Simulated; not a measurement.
Start of a relaxation of (Si,Ge,Sn) alloy cell Sn3Ge2Si3 (diamond start), prepared with a machine-learned potential:

```yaml
crystal:
  lattice:
    - [0.43964, 6.37650, 6.44394]
    - [6.05336, 0.62472, 6.25707]
    - [6.06523, 6.20145, 0.61546]
  atoms:
    - { symbol: Ge, position: [0.97418, 0.99932, 0.99720] }
    - { symbol: Sn, position: [0.98636, 0.02904, 0.52893] }
    - { symbol: Sn, position: [0.01018, 0.49534, 0.04089] }
    - { symbol: Ge, position: [0.97563, 0.49198, 0.48292] }
    - { symbol: Ge, position: [0.53464, 0.02573, 0.98324] }
    - { symbol: Si, position: [0.52226, 0.01396, 0.50222] }
    - { symbol: Si, position: [0.48793, 0.49081, 0.99094] }
    - { symbol: Sn, position: [0.49848, 0.52408, 0.53363] }
    - { symbol: Sn, position: [0.16192, 0.05414, 0.10170] }
    - { symbol: Ge, position: [0.16573, 0.11818, 0.62442] }
    - { symbol: Si, position: [0.13960, 0.63031, 0.11804] }
    - { symbol: Sn, position: [0.09612, 0.59316, 0.61160] }
    - { symbol: Si, position: [0.61622, 0.12784, 0.13426] }
    - { symbol: Si, position: [0.61288, 0.13113, 0.62389] }
    - { symbol: Sn, position: [0.59677, 0.62532, 0.09326] }
    - { symbol: Si, position: [0.62110, 0.64966, 0.63285] }
```

Computed with PBE (plane waves to 420 eV, PAW). No spin–orbit coupling. Its k-point mesh 4×4×4, Fermi–Dirac width 0.01 eV.

Held fixed: nothing of the cell; free forces relaxed under 0.03 eV/Å.

**Question.** What does it relax into, and how much energy is released?

**Answer.** The energy falls by 1.714 eV, and the end has space group P1.

```yaml
crystal:
  lattice:
    - [0.07567, 6.06663, 6.02373]
    - [6.05590, 0.07879, 6.01713]
    - [6.03146, 6.03388, 0.10265]
  atoms:
    - { symbol: Ge, position: [0.99076, 0.99336, 0.99920] }
    - { symbol: Sn, position: [0.98475, 0.01517, 0.51340] }
    - { symbol: Sn, position: [0.00805, 0.50642, 0.01159] }
    - { symbol: Ge, position: [0.99049, 0.49788, 0.49313] }
    - { symbol: Ge, position: [0.51440, 0.01267, 0.98814] }
    - { symbol: Si, position: [0.50521, 0.99809, 0.50010] }
    - { symbol: Si, position: [0.49521, 0.49418, 0.99390] }
    - { symbol: Sn, position: [0.51451, 0.48777, 0.51449] }
    - { symbol: Sn, position: [0.13559, 0.11114, 0.11297] }
    - { symbol: Ge, position: [0.13609, 0.12661, 0.62750] }
    - { symbol: Si, position: [0.13640, 0.62931, 0.12649] }
    - { symbol: Sn, position: [0.11922, 0.62014, 0.61455] }
    - { symbol: Si, position: [0.62065, 0.12848, 0.12715] }
    - { symbol: Si, position: [0.61208, 0.11326, 0.63230] }
    - { symbol: Sn, position: [0.61235, 0.63219, 0.11207] }
    - { symbol: Si, position: [0.62424, 0.63333, 0.63300] }
```
